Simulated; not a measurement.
A structure of antipolar orthorhombic HfO2 with La and F, 48 sites off equilibrium:

```xyz
48
Lattice="10.2116 0.0000 0.0000 0.0000 10.0935 0.0000 0.0000 0.0000 5.2687" Properties=species:S:1:pos:R:3 pbc="T T T"
La     3.9165     1.2166     2.5226
Hf     8.9752     1.1727     2.4331
Hf     1.2422     8.9230     2.8249
Hf     6.3752     8.9071     2.8303
Hf     3.7919     8.8827     5.1391
Hf     8.9238     8.9410     5.0854
Hf     1.2867     1.1579     0.1701
Hf     6.4670     1.1191     0.1666
Hf     1.1599     3.9773     2.8226
Hf     6.4435     3.8868     2.8345
Hf     3.7678     6.2343     2.4976
Hf     8.8583     6.2574     2.4583
Hf     1.2208     6.2458     0.2086
Hf     6.3526     6.2269     0.1867
Hf     3.8561     4.0019     5.1699
Hf     8.9569     3.8723     5.0804
O      5.0709     4.7947     1.4152
O     10.1443     4.8472     1.3915
O     -0.0519     5.3116     3.9181
O      5.1013     5.2641     3.9290
O      2.5138     5.2709     4.0513
O      7.6410     5.2517     4.0043
O      2.4986     4.8456     1.3003
O      7.6293     4.8403     1.2360
O      2.4746     0.1083     3.9921
O      7.6827     0.2113     3.8689
O      2.5043     9.7859     1.3235
O      7.7044     9.8613     1.3670
O     -0.0043     9.8965     1.2735
O      5.2126     9.7541     1.2725
O      5.1909     0.0381     4.1400
O     10.1930     0.2324     4.0024
F      3.1567     3.2490     3.2039
O      8.3320     2.9446     3.2811
O      1.9043     7.1580     1.9902
O      7.0059     7.1548     1.9793
O      4.4442     7.1046     0.6838
O      9.5754     7.2021     0.6944
O      0.6255     2.9505     4.5821
O      5.6192     2.8024     4.4652
O      0.7254     2.1479     1.9987
O      6.0183     2.1857     1.8443
O      4.4737     7.9305     3.3171
O      9.5758     7.9686     3.3081
O      1.9139     7.8894     4.5827
O      7.0817     7.9173     4.6050
O      3.1207     2.2079     0.3875
O      8.4057     2.0939     0.6095
```

All values below come from PBE (plane waves to 420 eV, PAW). Spin–orbit coupling is left out. Its k-point mesh 2×2×4, Fermi–Dirac width 0.01 eV.

Question: What forces act on the atoms (eV/Å, in the order given), and what is the pressure?

Answer: 
```csv
atom,Fx,Fy,Fz
La1,0.015,-0.239,0.050
Hf2,-0.007,0.007,0.091
Hf3,0.169,0.026,0.006
Hf4,0.085,0.021,0.066
Hf5,0.084,-0.038,0.070
Hf6,0.135,-0.023,0.019
Hf7,-0.026,0.207,0.045
Hf8,-0.146,-0.005,-0.034
Hf9,0.017,0.037,-0.066
Hf10,-0.091,0.079,0.033
Hf11,0.122,-0.172,0.002
Hf12,0.213,-0.104,-0.003
Hf13,0.171,-0.209,0.013
Hf14,0.078,-0.070,-0.059
Hf15,-0.091,-0.071,0.149
Hf16,-0.070,0.076,0.039
O17,0.006,-0.144,0.121
O18,-0.097,-0.084,0.084
O19,0.032,0.137,-0.076
O20,0.002,0.038,-0.102
O21,-0.098,0.327,0.098
O22,0.021,0.086,0.097
O23,-0.098,-0.101,-0.080
O24,-0.036,-0.173,-0.068
O25,0.026,0.080,-0.167
O26,-0.032,0.096,-0.129
O27,0.081,0.023,0.094
O28,0.019,-0.112,0.096
O29,0.095,-0.116,-0.062
O30,-0.124,0.124,-0.015
O31,-0.021,0.216,-0.093
O32,-0.055,0.081,0.010
F33,0.064,-0.104,-0.174
O34,0.065,-0.017,0.015
O35,-0.080,0.103,-0.013
O36,-0.082,0.008,-0.030
O37,-0.047,0.079,-0.021
O38,-0.091,0.039,0.031
O39,0.006,-0.029,-0.016
O40,0.075,0.107,-0.052
O41,-0.076,-0.026,-0.020
O42,-0.122,-0.163,-0.108
O43,-0.073,0.001,0.016
O44,-0.068,0.034,0.001
O45,-0.046,0.048,-0.060
O46,-0.027,0.012,0.025
O47,0.102,-0.060,0.161
O48,0.025,-0.029,0.016
```

Pressure: 5.56 GPa.
